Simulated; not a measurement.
We look at the formation energy of ZnO (Pm-3n) from the elements. Reaction: Zn (hcp) + 1/2 O2 (gas) → ZnO (Pm-3n). Negative: the products are lower in energy. The value is per atom of the solid.

ZnO (Pm-3n), 12 atoms in the cell; this is a structure built by hand that this text hasn't matched to a measured one, k-point mesh 6×6×6 on the run's own vectors.
```xyz
12
Lattice="5.6565 0.0000 0.0000 0.0000 5.6565 0.0000 0.0000 0.0000 5.6565" Properties=species:S:1:pos:R:3 pbc="T T T"
Zn     1.4141     0.0000     2.8283
Zn     4.2424     0.0000     2.8283
Zn     2.8283     1.4141     0.0000
Zn     2.8283     4.2424     0.0000
Zn     0.0000     2.8283     1.4141
Zn     0.0000     2.8283     4.2424
O      4.2424     2.8283     0.0000
O      1.4141     2.8283     0.0000
O      0.0000     4.2424     2.8283
O      0.0000     1.4141     2.8283
O      2.8283     0.0000     4.2424
O      2.8283     0.0000     1.4141
```

Zn (hcp, P6₃/mmc), 2 atoms in the cell, k-point mesh 30×30×12 on the run's own vectors. Conventional cell: a = b = 2.6474 Å, c = 5.0189 Å, α = β = 90.00°, γ = 120.00°.

An isolated O2 molecule (triplet) in a box of 11 × 11 × 13 Å.

All numbers come from an electronic-structure code, plane waves with PAW, the program's default PAW set, cutoff 420 eV. The structures are at rest with PBE; other levels are single points on them. HSE06 runs on coarser k-point meshes, mended by the PBE difference between the two meshes. Some cells are metallic or hold partly filled levels, where a hybrid on a coarse mesh is less sure. Neutral cells; Fermi-Dirac smearing of at most 0.10 eV in the solids, energies taken to zero width. The lattices are those relaxed with PBE, so at other levels the solids can be strained, which adds to the spread. A dispersion term (D3(BJ), or D4 for r2SCAN) was computed beside these levels and is taken off wherever the name lacks it. Nuclei at rest; no vibrational terms. Cells are local rest points, mostly with their start's symmetry.

What value does PBE give?

-1.36 eV/atom, for Zn (hcp) + 1/2 O2 (gas) → ZnO (Pm-3n).

How does the value move with the functional?


```tsv
Method	value (eV/atom)	less PBE
HSE06	-1.47	-0.11
```

The levels shown span 0.11 eV/atom, from HSE06 (-1.47) to PBE (-1.36).
